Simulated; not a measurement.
How the bulk modulus B0 of L1₂ (Cu3Au-type) Pt3Co moves with the method

No measured value is used here.

```
level (code)                   value (GPa)  cell (Å³/atom)
-----------------------------  -----------  --------------
LDA                           288           13.73
PBE                           228           14.66
PBEsol                        265           14.05
revPBE                        213           14.88
PBE-D3(BJ)                    253           14.19
PBE-D4                        249           14.25
PBEsol-D3(BJ)                 290           13.66
r²SCAN+rVV10                  254           14.33
r²SCANh                       244           14.50
```

Spin-polarised runs: LDA (parallel moments), PBE (parallel moments), PBEsol (parallel moments), revPBE (parallel moments), PBE-D3(BJ) (parallel moments), PBE-D4 (parallel moments), PBEsol-D3(BJ) (parallel moments), r²SCAN+rVV10 (parallel moments), r²SCANh (parallel moments). Density-functional levels without +SOC have no spin–orbit coupling. Each level is taken at its own relaxed cell. Cutoffs and k meshes differ between the levels. The program's density-functional and Hartree–Fock values are scalar-relativistic unless marked +SOC, with PAW data made under PBE.

The program is an electronic-structure code.
